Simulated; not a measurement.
Worked example: zone-centre phonon calculation of LaPt₂ (Fd-3m, 6 atoms in the cell).

Computed with LDA (PW92), PAW files made with PBE (plane waves).

```yaml
crystal:
  lattice:
    - [0.00000, 3.91631, 3.91631]
    - [3.91631, 0.00000, 3.91631]
    - [3.91631, 3.91631, 0.00000]
  atoms:
    - { symbol: La, position: [0.50000, 0.50000, 0.50000] }
    - { symbol: La, position: [0.75000, 0.75000, 0.75000] }
    - { symbol: Pt, position: [0.12500, 0.12500, 0.12500] }
    - { symbol: Pt, position: [0.62500, 0.12500, 0.12500] }
    - { symbol: Pt, position: [0.12500, 0.12500, 0.62500] }
    - { symbol: Pt, position: [0.12500, 0.62500, 0.12500] }
```

Reference input (self-consistent single point, DFT, PBEsol, plane waves, PAW files made with PBE): basis.ecutwfc = 420 eV; kpoints.mp_grid.grid = 7 7 7; hamiltonian.xc = pbesol; hamiltonian.pseudopotentials = {kind: paw} (the program's default PAW files); scf.occupations.method = gaussian; scf.occupations.width = 0.2 eV. This run's input differs from it in these lines:

Input:
```diff
@@ -17,3 +17,3 @@
 hamiltonian:
-  xc: pbesol
+  xc: lda
   pseudopotentials: { paw: { folder: ./paw }, kind: paw }
@@ -21,6 +21,4 @@
   occupations: { method: gaussian, width: 0.2 eV }
-output:
-  forces: true
-  eigenvalues: true
-  stress: true
+phonons:
+  method: dfpt
```

Output (repeated stretches shortened):

```
SCF iter   1: F=—  HF=-61189.907494 eV  |F-HF|=—  |Δ(HF+E_count)|=         —  Δρ=7.71e-1  dr2=1.52e3  ethr=3.10e-3  ⟨swp⟩=4.1  Hψ=46095  notcnv=0
all-band conjugate gradients solve this SCF's bands
automatic band count: the SCF goes on with 67 bands, as 57 were too few: they end inside the smearing window of the response
preconditioner: auto → Kerker (q_TF=auto, 2.619 Å⁻¹)
   [... lines left out ...]
SCF iter  11: F=—  HF=-61144.129965 eV  |F-HF|=—  |Δ(HF+E_count)|=   2.68e-6  Δρ=3.05e-5  dr2=1.94e-6  ethr=1.81e-8  ⟨swp⟩=2.0  Hψ=8831  notcnv=0  defer=455
SCF iter  12: F=—  HF=-61144.129967 eV  |F-HF|=—  |Δ(HF+E_count)|=   1.78e-6  Δρ=1.13e-6  dr2=8.57e-10  ethr=2.07e-9  ⟨swp⟩=2.0  Hψ=10256  notcnv=0  defer=455
SCF iter  13: F=—  HF=-61144.129967 eV  |F-HF|=—  |Δ(HF+E_count)|=  7.71e-10  Δρ=8.21e-7  dr2=1.54e-9  ethr=1.00e-12  ⟨swp⟩=2.8  Hψ=12780  notcnv=0  defer=455
SCF iter  14: F=-61144.129967 eV  HF=-61144.129967 eV  |F-HF|=0.00e0  |Δ(HF+E_count)|=  4.07e-10  Δρ=3.88e-8  dr2=2.09e-12  ethr=1.00e-12  ⟨swp⟩=12.5  Hψ=41223  notcnv=0
SCF 1 converged in 14 iterations: F = -61144.129967 eV  dr2 = 2.09e-12
DFPT response loops at Γ: preconditioner auto → Kerker (q_TF=auto, 2.619 Å⁻¹) (partly filled bands, converged f_vac=0.000) …
the response loops of the zone centre start from zero, take more passes and end by a threshold …
Free energy (F): -61144.129967 eV
Internal energy: -61144.085725 eV  (E = F + TS)
E sigma→0 (E₀):  -61144.107846 eV
Entropy (-TS):   -0.044242 eV (-7.374 meV/atom)
Fermi energy:    18.489974 eV
   [... lines left out ...]
  ASR residual: 1.947e-4 → 0.000e0 eV/Å²; symmetrization residual: 5.953e-5 eV/Å²
  ASR residual per site (eV/Å²): 2.43e-6 2.43e-6 1.95e-4 1.95e-4 1.95e-4 1.95e-4
  Γ frequencies (cm⁻¹): 0.00 0.00 0.00 56.29 56.29 56.29 73.56 73.56 73.56 108.65 108.65 112.93 112.93 112.93 142.19 142.19 142.19 185.35
  non-analytic LO–TO correction: not included (Born effective charges unavailable; polar crystals: no LO–TO splitting at Γ)
```

The run converged in 14 iterations. 

Summary of the result:
```
Item                                                                                                                            Result
--------------------------------------------------------  ----------------------------------------------------------------------------
Free energy E − TS (on the zero of these files)                                                                         -61144.1300 eV
Fermi level (on the code's own zero)                                                                                          18.49 eV
Zone-centre frequencies (cm⁻¹; negative means imaginary)  0, 0, 0, 56, 56, 56, 74, 74, 74, 109, 109, 113, 113, 113, 142, 142, 142, 185
```

The starting cell comes from a database of computed structures (which also holds hypothetical and non-ambient phases and stackings), without a prior relaxation at this level. Its lattice was rescaled by a random factor within 2.5 % of one. Spin polarisation is off.

Cost on one core of a shared machine: roughly 2 min.
